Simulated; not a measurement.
A geometry from early in the relaxation of Cl on the 1x1 (110) surface of 3C silicon carbide (cut with top plane C + Si), one in a 2x2 cell, started at the site 'hollow C-C-Si-Si'.

Host crystal: 3C silicon carbide, with a band gap (PBE, scalar-relativistic without spin-orbit coupling).

```
CELL_PARAMETERS angstrom
      6.19426     0.00000     0.00000
      0.00000     8.76000     0.00000
      0.00000     0.00000    27.00000
ATOMIC_POSITIONS crystal
  C  0.00000 0.36841 0.35704
  C  0.00000 0.86841 0.35704
  C  0.50000 0.36841 0.35704
  C  0.50000 0.86841 0.35704
  Si 0.25000 0.27125 0.36602
  Si 0.25000 0.77125 0.36602
  Si 0.75000 0.27125 0.36602
  Si 0.75000 0.77125 0.36602
  C  0.25000 0.11854 0.41341
  C  0.25000 0.61854 0.41341
  C  0.75000 0.11854 0.41341
  C  0.75000 0.61854 0.41341
  Si 0.00000 0.99658 0.41191
  Si 0.00000 0.49658 0.41191
  Si 0.50000 0.99658 0.41191
  Si 0.50000 0.49658 0.41191
  C  0.00000 0.37268 0.47117
  C  0.00000 0.87268 0.47117
  C  0.50000 0.37268 0.47117
  C  0.50000 0.87268 0.47117
  Si 0.25000 0.24764 0.47189
  Si 0.25000 0.74764 0.47189
  Si 0.75000 0.24764 0.47189
  Si 0.75000 0.74764 0.47189
  C  0.25035 0.12190 0.52878
  C  0.24976 0.62275 0.52859
  C  0.74965 0.12190 0.52878
  C  0.75024 0.62275 0.52859
  Si 0.00000 0.99761 0.52792
  Si 0.00000 0.49711 0.52751
  Si 0.50000 0.99741 0.52790
  Si 0.50000 0.49807 0.52812
  C  0.00000 0.37136 0.58410
  C  0.00000 0.86830 0.58626
  C  0.50000 0.36917 0.58685
  C  0.50000 0.86682 0.58585
  Si 0.24925 0.24904 0.58678
  Si 0.24968 0.74494 0.58796
  Si 0.75075 0.24904 0.58678
  Si 0.75032 0.74494 0.58796
  C  0.25315 0.11471 0.64111
  C  0.24886 0.61892 0.64258
  C  0.74685 0.11471 0.64111
  C  0.75114 0.61892 0.64258
  Si 0.00000 0.01682 0.63386
  Si 0.00000 0.51191 0.63707
  Si 0.50000 0.01523 0.63331
  Si 0.50000 0.52358 0.63427
  Cl 0.00000 0.30219 0.68436
```

Slab: 49 atoms, 7.7 Å thick at the start under the adsorbate (thin: gaps and levels are the slab's own); k 3x3x1, smearing 0.01 eV, dipole-corrected; one frame; start symmetry kept, larger cells not searched; spin-polarised, no spin-orbit, no U, no dispersion correction.

Question: Which of the free atoms feel forces over three tenths of the largest in PBE, and what are they? Held atoms (counted from 1): 1, 2, 3, 4, 5, 6, 7, 8, 9, 10, 11, 12, 13, 14, 15, 16, 17, 18, 19, 20, 21, 22, 23, 24.

Answer: 

```csv
atom,Fx (eV/Å),Fy,Fz
Cl49,0.00,2.68,2.62
Si46,0.00,-1.31,1.03
```
